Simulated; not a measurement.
The structure below, a hypothetical two-layer stacking of TiS2 and not its usual one-layer cell, was relaxed with PBE-D3(BJ), no SOC.

```xyz
6
Lattice="3.3642 0.0000 0.0000 -1.6821 2.9135 0.0000 0.0000 0.0000 11.8814" Properties=species:S:1:pos:R:3 pbc="T T T"
S      0.0000     0.0000     1.6205
Ti     1.6821     0.9712     3.0447
S      0.0000     1.9423     4.4750
S      1.6821     0.9712     7.4064
Ti     0.0000     1.9423     8.8366
S      0.0000     0.0000    10.2609
```

Find the space group and the Wyckoff positions.

Space group P-3m1 (No. 164); a = 3.364 Å, b = 3.364 Å, c = 11.881 Å, α = 90.00°, β = 90.00°, γ = 120.00°

```tsv
atom	site	symmetry	x	y	z
S	2c	3m.	0.0000	0.0000	0.1364
Ti	2d	3m.	0.6667	0.3333	0.2563
S	2d	3m.	0.3333	0.6667	0.3766
```

Describe the coordination.

The crystal has 6 atoms in its conventional cell. Conventional cell: a = b = 3.3642 Å, c = 11.8814 Å, α = β = 90.00°, γ = 120.00°. S1 is surrounded by 3 Ti at 2.409 Å (trigonal pyramidal). Ti is coordinated by 6 S at 2.409–2.412 Å (octahedral). S2 is coordinated by 3 Ti at 2.412 Å (trigonal pyramidal). (Neighbours: up to the widest gap in distance over summed covalent radii, below 1.35, at either atom; cation-cation and far metal-metal contacts left out.)

Relaxations can't break the symmetry they start with, and stability was not tested. No spin polarisation for TiS2.
